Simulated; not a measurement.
A structure of Cu-slab on hBN (a run towards one local minimum of the spacing) (facing Cu atop B, held by symmetry; layers strained to one cell) off equilibrium:

```yaml
crystal:
  lattice:
    - [2.50882, 0.00000, 0.00000]
    - [-1.25441, 2.17270, 0.00000]
    - [0.00000, 0.00000, 27.28300]
  atoms:
    - { symbol: B, position: [0.33333, 0.66667, 0.32988] }
    - { symbol: N, position: [0.66667, 0.33333, 0.32988] }
    - { symbol: Cu, position: [0.33333, 0.66667, 0.44350] }
    - { symbol: Cu, position: [0.00000, 0.00000, 0.51905] }
    - { symbol: Cu, position: [0.66667, 0.33333, 0.59459] }
    - { symbol: Cu, position: [0.33333, 0.66667, 0.67014] }
```

Level of theory: PBE+D3(BJ) (plane waves to 420 eV, PAW). No spin–orbit coupling. Its k-point mesh 21×21×1, Fermi–Dirac width 0.05 eV. A dipole correction is on.

**Question.** What forces act on the atoms (eV/Å, in the order given)?

**Answer.** 
```
atom     Fx     Fy      Fz
----  -----  -----  ------
B1    0.000  0.000   0.135
N2    0.000  0.000  -0.198
Cu3   0.000  0.000  -0.017
Cu4   0.000  0.000   0.062
Cu5   0.000  0.000  -0.089
Cu6   0.000  0.000   0.108
```
